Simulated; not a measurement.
Band offsets of ZnO less GaN at a (10-10) junction, both in the wurtzite type on the lattice of ZnO strained by +2 %, plain interfaces, from a 4/4 superlattice relaxed at PBE. Every level ran on that geometry; hybrids on coarser meshes.

Values marked by level come from PBE (plane waves to 420 eV, PAW); r2SCAN (plane waves to 500 eV, PAW); HSE06 (plane waves to 420 eV, PAW); HSE06 with spin-orbit coupling (plane waves to 420 eV, PAW). Geometries and values that name no level are of the first. Values not marked SOC have no spin–orbit coupling; PBE gaps are too small against experiment. Its k-point mesh 7×5×1, Fermi–Dirac width 0.01 eV. HSE06 ran on meshes of its own (6×4×4, 5×3×1, 5×3×3); its edges and gaps are taken over the mesh and over extra points off it, mostly where PBE has its edges.

```
level                     valence offset (eV)  conduction offset (eV)  alignment
------------------------  -------------------  ----------------------  ---------
PBE                                     -0.50                   -1.01    type II
r2SCAN                                  -0.59                   -1.06    type II
HSE06 edges, PBE line-up                    ?                       ?          ?
HSE06                                       ?                       ?          –
HSE06+SOC                                   ?                       ?          ?
```

### Question
Fill in the missing entries.

### Answer

- HSE06 edges, PBE line-up, valence offset (eV): -0.94
- HSE06 edges, PBE line-up, conduction offset (eV): -0.98
- HSE06 edges, PBE line-up, alignment: type II
- HSE06, valence offset (eV): -1.01
- HSE06, conduction offset (eV): -1.04
- HSE06+SOC, valence offset (eV): -1.01
- HSE06+SOC, conduction offset (eV): -1.05
- HSE06+SOC, alignment: type II

Against the last row, PBE's valence offset differs by +0.51 eV and its conduction offset by +0.04 eV (PBE less that row).
